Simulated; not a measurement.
Cells marked so need not be the phases stable at ambient conditions, and some may be hypothetical.

No gap correction and no spin-orbit coupling; mid-gap values are interpolated between computed energies.

A. VBiO$_{4}$ (I4_1/a, tetragonal, not sure to be the ambient phase, 12 atoms a cell, 12.8 Å³ an atom, -2 GPa at this level), along the normal of (001), the tetragonal c axis
B. CdS (Fm-3m, rock salt, not sure to be the ambient phase, 2 atoms a cell, 20.9 Å³ an atom, -2 GPa at this level), along the normal of (111)
C. AgCl (Fm-3m, rock salt, 2 atoms a cell, 21.3 Å³ an atom), along the normal of (111)
D. SrO (Fm-3m, rock salt, 2 atoms a cell, 17.2 Å³ an atom), along the normal of (111)
E. BAs (F-43m, zinc blende, 2 atoms a cell, 14.0 Å³ an atom, -3 GPa at this level), along the normal of (001)

Question: Rank these by mid-gap decay constant of the slowest evanescent state (highest first), as r2SCAN gives it.

Answer: A (0.39 1/Å), D (0.35 1/Å), C (0.21 1/Å), E (0.18 1/Å), B (0.14 1/Å)
